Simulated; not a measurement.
ZnSe (R3m), PBE with spin-orbit coupling, rigid bands run with an electronic-structure code: Condition of this run: biaxial stress in (111) of -1.6 GPa (compression positive) (the target of the relaxation). band gap 1.12 eV, N_c = 8.03e17 cm⁻³ and N_v = 1.09e19 cm⁻³ at 300 K, conductivity masses of 0.105 mₑ (electrons) and 0.521 mₑ (holes). Take k_BT = 0.02585 eV.

Task: What thermal injection velocity √(2k_BT/πm) limits a ballistic channel?

Result: 1.66e7 cm/s for electrons and 7.45e6 cm/s for holes, a ratio of √(m_h/m_e) = 2.23, for dilute carriers.

Task: Find the intrinsic carrier density and the intrinsic Fermi level.

Result: n_i = √(N_c N_v) exp(−E_g/2k_BT) = 2.96e18 × exp(−21.66) = 1.2e9 cm⁻³. The level lies (k_BT/2) ln(N_v/N_c) = 34 meV from mid-gap (positive towards the conduction band). Each 0.1 eV added to the gap lowers n_i by a factor of 6.9.

Task: A film of it is 5 nm thick. Estimate the confinement energies in an infinite well.

Result: ħ²π²/(2m t²) = 0.376 eV·nm²/(m/mₑ × t²) gives 143 meV for electrons and 28.9 meV for holes, so the gap would widen to about 1.29 eV. Finite barriers and nonparabolic bands lower this, and with several valleys or bands the heaviest mass along the normal sets the lowest level, not this average.

Rigid, parabolic bands with the computed gap. PBE puts the gap of ZnSe far too low, so the real intrinsic density is many orders of magnitude smaller. Masses take one relaxation time for all states and are averaged over directions; under this stress holes are much lighter along [111] than in the (111) plane, so their velocity and confinement energy depend on direction. Geometry: cell and atoms relaxed with PBEsol.
